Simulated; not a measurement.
# Input and output of a self-consistent single point for Zr6Al2Fe (P-62m, 9 atoms in the cell) (unnamed code)

Method: PBEsol, default PAW files made with PBE (plane waves; the unnamed code).

Input as run:

Unnamed-code input:
```yaml
# Zr6Al2Fe
crystal:
  lattice:
    - [7.727435, 0.000000, 0.000000]
    - [-3.863717, 6.692155, 0.000000]
    - [0.000000, 0.000000, 3.278309]
  atoms:
    - { symbol: Zr, position: [0.253100, 0.000000, 0.500000] }
    - { symbol: Zr, position: [0.746900, 0.746900, 0.500000] }
    - { symbol: Zr, position: [0.000000, 0.253100, 0.500000] }
    - { symbol: Al, position: [0.333333, 0.666667, 0.500000] }
    - { symbol: Al, position: [0.666667, 0.333333, 0.500000] }
    - { symbol: Fe, position: [0.000000, 0.000000, 0.000000], spin: 4.0 }
    - { symbol: Zr, position: [0.603500, 0.000000, 0.000000] }
    - { symbol: Zr, position: [0.396500, 0.396500, 0.000000] }
    - { symbol: Zr, position: [0.000000, 0.603500, 0.000000] }
kpoints:
  mp_grid: { grid: [4, 4, 7] }
hamiltonian:
  xc: pbesol
  pseudopotentials: { kind: paw }
magnetization:
  spin_polarized: true
scf:
  occupations: { method: fermi_dirac, width: 0.1 eV }
output:
  forces: true
  eigenvalues: true
  stress: true
```

The program printed (abridged):

```
WARN the atoms were moved onto the symmetric positions of the space group found under crystal.symmetry.tolerance 1.0e-5 (fractional …
WARN basis.ecutwfc = 420 eV, the default
WARN dft: RAYON_NUM_THREADS=1 ignored (pool sized by the plan → 1); use --threads N
Pseudopotentials: kind: paw
Pseudopotential: Zr, paw, valence charge 12
Pseudopotential: Al, paw, valence charge 3
Pseudopotential: Fe, paw, valence charge 16
Crystal: 9 atoms, lattice volume = 169.532 Å³
Basis set: ecut = 420 eV, 3281 PW (Γ), exchange–correlation on 108×108×48 points (8 copies of the dense FFT grid, shifted against one another)
Bands: 59, of which v1, the nominal top of the filled ones, is band 47 counted from 1 (46 counted from 0)
Symmetry: 12 space group operations
Space group: P-62m (ITA 189), of the structure as read, at distance tolerance 5.5e-5 Å
Magnetic group: BNS 189.221 (UNI 1451), of the structure as read, at distance tolerance 5.5e-5 Å
k-points: 16 of 112 (time reversal used)
PAW frozen core: Zr, regenerated for the run's functional, and the local potential with it
PAW frozen core: Al, regenerated for the run's functional, and the local potential with it
PAW frozen core: Fe, regenerated for the run's functional, and the local potential with it
Initial density: superposition of atomic densities (chi_scale 0.1, normalization cell, long waves kept (reshape's long-wave potential 0.04 eV rms))
Starting moments: Σ|m| = 4 μB on 1 of 9 sites
Initial wavefunctions: pseudopotential atomic-orbital guess
Eigensolver: davidson
Functional: x = pbesol(κ = 0.804, μ = 0.12345679012345678), c = pbesol(β = 0.046)
SCF iter   1: F=—  HF=-30276.038184 eV  |F-HF|=—  |Δ(HF+E_count)|=         —  Δρ=1.13e-1 (↑1.13e-1 ↓2.76e-2)  dr2=1.53e1  dr2_m=6.94e0  M=0.952 μB ∫|m|=2.294 μB  β_m=0.30  ethr=3.10e-3  ⟨swp⟩=6.2  Hψ=6546  notcnv=0
Mixer restart at iter 1: flushing history
all-band conjugate gradients solve this SCF's bands
preconditioner: auto → Kerker (q_TF=auto, 2.473 Å⁻¹)
spin=Collinear: Kerker preconditioning applied to the charge; magnetization (m = ρ↑ − ρ↓) channel mixes plain (no charge-response kernel on spin).
SCF iter   2: F=—  HF=-30272.130436 eV  |F-HF|=—  |Δ(HF+E_count)|=    3.91e0  Δρ=5.80e-2 (↑5.76e-2 ↓5.80e-2)  dr2=1.22e0  dr2_m=4.96e0  M=0.761 μB ∫|m|=1.696 μB  β_m=0.44  ethr=3.10e-3  ⟨swp⟩=3.5  Hψ=4635  notcnv=0
SCF iter   3: F=—  HF=-30272.189288 eV  |F-HF|=—  |Δ(HF+E_count)|=   5.89e-2  Δρ=4.00e-2 (↑3.79e-2 ↓4.00e-2)  dr2=5.20e-1  dr2_m=2.27e0  M=0.507 μB ∫|m|=1.400 μB  β_m=0.64  ethr=1.30e-3  ⟨swp⟩=2.5  Hψ=3458  notcnv=0
   [... lines left out ...]
SCF iter  11: F=—  HF=-30272.683988 eV  |F-HF|=—  |Δ(HF+E_count)|=   1.98e-6  Δρ=4.78e-6 (↑4.78e-6 ↓3.20e-6)  dr2=5.64e-8  dr2_m=1.73e-8  M=-0.001 μB ∫|m|=0.001 μB  β_m=0.99  ethr=2.23e-8  ⟨swp⟩=2.0  Hψ=2359  notcnv=0
SCF iter  12: F=—  HF=-30272.683988 eV  |F-HF|=—  |Δ(HF+E_count)|=   4.67e-8  Δρ=1.61e-6 (↑1.61e-6 ↓1.15e-6)  dr2=4.41e-9  dr2_m=2.27e-9  M=-0.000 μB ∫|m|=0.000 μB  β_m=1.00  ethr=6.00e-11  ⟨swp⟩=2.0  Hψ=3421  notcnv=0
SCF iter  13: F=—  HF=-30272.683988 eV  |F-HF|=—  |Δ(HF+E_count)|=   5.28e-9  Δρ=1.38e-6 (↑1.38e-6 ↓1.18e-6)  dr2=9.39e-9  dr2_m=3.05e-10  M=-0.000 μB ∫|m|=0.000 μB  β_m=1.00  ethr=4.69e-12  ⟨swp⟩=2.0  Hψ=3476  notcnv=0
SCF iter  14: F=-30272.683988 eV  HF=-30272.683988 eV  |F-HF|=1.54e-8  |Δ(HF+E_count)|=   1.56e-9  Δρ=1.41e-6 (↑1.29e-6 ↓1.41e-6)  dr2=1.57e-8  dr2_m=3.16e-11  M=-0.000 μB ∫|m|=0.000 μB  ethr=4.69e-12  ⟨swp⟩=1.2  Hψ=5602  notcnv=0
SCF 1 converged in 14 iterations: F = -30272.683988 eV  dr2 = 1.57e-8
WARN: the starting moments were not kept: the SCF closed with an absolute magnetisation of 5.8e-5 μB, where they sum to 4 μB in size (1 site) …
SCF converged after 14 iterations
Magnetization: -0.0000 μB (47.0000 up, 47.0000 down)
Absolute magnetization: 0.0001 μB (∫|ρ↑−ρ↓|, with the PAW one-centre terms)
Spin contamination: 0.0000 ħ² per cell (⟨S²⟩ above its minimum at these occupations)
Per-site moments (μB) at R_I (Å): [(-2.9752655139333865e-6, 1.052645937195379), (-2.9752655139524685e-6, 1.052645937195379), (-2.9752655137895608e-6, 1.052645937195379), (-3.997544666575784e-7, 1.1885867400749301), (-3.997544666538341e-7, [...]
Free energy (F): -30272.683988 eV
Harris-Foulkes:  -30272.683988 eV  (|F-HF|=1.54e-8)
Internal energy: -30272.368788 eV  (E = F + TS)
E sigma→0 (E₀):  -30272.526388 eV
Entropy (-TS):   -0.315200 eV (-35.022 meV/atom)
Fermi energy:    13.972252 eV
--- Per-component energies (eV) ---
  E_band       = -776.845627
  E_kinetic    = 2415.753694
  E_local      = -8021.422932  (includes V_loc(G=0)·N_el)
  E_nonlocal   = 730.447525
  E_hartree    = 3128.276998
  E_xc         = -1165.395482
  E_vxc        = -1360.615950  (∫ρ·V_xc dr)
  E_paw        = -19646.802900  (= ΣΔE_a)
  E_vpaw       = -797.552934  (= ΣTr[D̂ρ^β])
  E_aug_tail   = 0.000991  (compensation charges beyond the density's cutoff)
  E_ewald      = -7714.438485
  E_core_change = 1.211802  (= ΣΔE_core)
  E_smearing   = -0.315200  (= −TS)
  E_closure    = 0.000000  (closes the sum)
   [... lines left out ...]
  max |Σ_I F_I| component: 8.33e-17 eV/Å
--- Stress (GPa, compression-positive) ---
        5.136818       0.000000       0.000000
        0.000000       5.136818       0.000000
        0.000000       0.000000       2.554855
  P = ⅓ Tr σ = 4.2762 GPa (42.762 kbar)
  The stress holds the Pulay correction. Without it, at fixed plane waves, as pw.x and ABINIT print it: P = 4.2414 GPa
--- Band table (eV; the first three rows and the last of 32) ---
  k-point 0 ↑: bands = ["-72.2558", "-38.5333", "-38.4655", "-38.4655", "-34.3141", "-34.2775", "-34.2775", "-34.0642", "-34.0642", "-34.0556", "-12.7090", "-12.6871", "-12.6488", "-12.6488", "-12.4656", "-12.4656", "-12.2355", "-12.2355", [...]
  k-point 1 ↑: bands = ["-72.2556", "-38.5372", "-38.4644", "-38.4644", "-34.3014", "-34.2705", "-34.2705", "-34.0583", "-34.0583", "-34.0527", "-12.6742", "-12.6506", "-12.6260", "-12.6260", "-12.4798", "-12.4798", "-12.3241", "-12.3241", [...]
  k-point 2 ↑: bands = ["-72.2553", "-38.5460", "-38.4622", "-38.4622", "-34.2720", "-34.2549", "-34.2549", "-34.0472", "-34.0451", "-34.0451", "-12.6221", "-12.6221", "-12.6004", "-12.5674", "-12.5674", "-12.5567", "-12.4241", "-12.4241", [...]
  k-point 15 ↓: bands = ["-72.2550", "-38.5530", "-38.4604", "-38.4604", "-34.2452", "-34.2436", "-34.2429", "-34.0448", "-34.0341", "-34.0339", "-12.7219", "-12.6971", "-12.6850", "-12.6275", "-12.5950", "-12.5551", "-12.4182", "-12.4067", [...]
```

The run converged in 14 iterations.

The starting cell comes from a database of published, mostly measured structures (it also holds non-ambient and calculated ones), without a prior relaxation at this level. Its lattice was rescaled by a random factor within 2.5 % of one. The starting moments vanished: the run ended non-magnetic, which need not be the lowest state. The program warned that a starting moment was not kept. With a pressure of about 4 GPa the cell is away from its equilibrium volume at this level. The unnamed code's pressure includes its estimate of the finite-basis (Pulay) stress.

Cost on one core of a shared machine: roughly 50 s.
